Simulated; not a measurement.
## Element substitutions in Cu3Au

Base system: Cu3Au in the Cu3Au type structure (space group Pm-3m, No. 221; a = 3.781 Å).

Each row replaces one element on all its sites; cell and atoms are relaxed.

All numbers come from PBE (plane waves to 420 eV, PAW, spin-orbit coupling left out).

Candidates:
(a) Cu → Ga
(b) Cu → Mo
(c) Cu → Te

Base values:

The lattice parameter a is 3.781 Å.

Q: Order them by lattice parameter a, highest first.

A: (c) Cu → Te (4.730 Å), (a) Cu → Ga (4.197 Å), (b) Cu → Mo (3.998 Å)

Whether these cells are dynamically stable was not tested. As relaxed here, Ga3Au, Mo3Au and AuTe3 are hypothetical phases, not in the database extracts checked. The final runs are not spin-polarised. An odd electron count without spin: Mo3Au and AuTe3.

The program is an electronic-structure code.
